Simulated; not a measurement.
AlN (model structure, started from the litharge type, P4/nmm, and relaxed to flat square layers of alternating Al and N, stacked along c, which have the higher symmetry P4/mmm, No. 123; a and c are those of the 2-atom primitive cell): properties by level of theory

```tsv
level (code)	lattice parameter a (Å)	c axis length (Å)
PBE	[?]	5.143
PBEsol	2.680	[?]
PBE-D3(BJ)	2.681	3.842
```

Task: Fill in the missing entries.

Result: 
- PBE, lattice parameter a (Å): 2.692
- PBEsol, c axis length (Å): 4.235

The program's density-functional and Hartree–Fock values are scalar-relativistic unless marked +SOC, with PAW data made under PBE.

Computed values are for the static lattice.

A model structure was made by putting elements into a prototype or built by hand; it is no filed structure, need not be a known phase, and can be a saddle point held by its symmetry.
